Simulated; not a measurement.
Consider OsSb2 (space group Pnnm, No. 58; a = 5.955 Å, b = 6.688 Å, c = 3.205 Å).

Levels (PAW): PBEsol (420 eV, no spin-orbit coupling); r2SCAN (500 eV, spin-orbit coupling left out); HSE06 (420 eV, without spin-orbit coupling).

At the geometry relaxed with PBEsol, these levels gave the following band gaps, in shuffled order: (a) 0.33 eV, (b) 0.53 eV, (c) 0.86 eV.

Question: Match each gap to its level.

Answer: (a) PBEsol; (b) r2SCAN; (c) HSE06.

Single points use the geometry relaxed with PBEsol. HSE06 gaps are upper bounds (no full band path). With Os and Sb present, leaving out spin-orbit coupling can change the band edges. No phonon test of stability was made.
